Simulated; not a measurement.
Consider Ca in the fcc (Cu type) structure (space group Fm-3m, No. 225; a = 5.527 Å; relaxed with 0.1 eV smearing). Axes: x, y, z lie along the cube axes.

Level of theory: PBE (plane waves to 420 eV, PAW, no spin-orbit coupling).

Strains are applied to the cell and any free atomic positions relax.

One change was made to it. Results:

The shortest interatomic distance drops by 0.056 Å to 3.852 Å; the energy grows by 1.7 meV/atom.

### Question
Which of these changes matches the shifts?
(A) tensor shear ε_xy = +0.86 %
(B) tensor shear ε_xy = +0.29 %
(C) tensor shear ε_xy = +1.43 %
(D) tensor shear ε_xy = +2.00 %

### Answer
C, tensor shear ε_xy = +1.43 %. For comparison, the shortest interatomic distance in the other runs: tensor shear ε_xy = +0.29 % gives 3.896 Å; tensor shear ε_xy = +0.86 % gives 3.874 Å; tensor shear ε_xy = +2.00 % gives 3.830 Å.

Stability against distortions was not tested.

The program is a first-principles code.
